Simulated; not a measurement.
The parent structure is Rh in the fcc (Cu type) structure (space group Fm-3m, No. 225; a = 3.832 Å; relaxed with 0.1 eV smearing). Axes: x, y, z lie along the cube axes.

Computed with Kohn–Sham DFT with the PBE functional, run with PAW and 420 eV plane waves, spin-orbit coupling left out.

Strains are applied to the cell and any free atomic positions relax.

One change was made to it. Results:

| quantity | base | after |
|---|---|---|
| energy relative to the base (free energy F) | 0 meV/atom | +0.4 meV/atom |
| pressure (mean of the normal stresses, compression positive) | 0.0 GPa | -1.3 GPa |

Task: Which of these changes matches the shifts?
A) uniaxial strain ε_zz = −1.00 %
B) uniaxial strain ε_zz = +0.50 %
C) uniaxial strain ε_zz = −3.00 %
D) uniaxial strain ε_zz = +1.50 %

Result: B, uniaxial strain ε_zz = +0.50 %. For comparison, the energy relative to the base in the other runs: uniaxial strain ε_zz = +1.50 % gives +3.9 meV/atom; uniaxial strain ε_zz = −3.00 % gives +17 meV/atom; uniaxial strain ε_zz = −1.00 % gives +1.8 meV/atom.

Stability against distortions was not tested. The final runs are not spin-polarised.
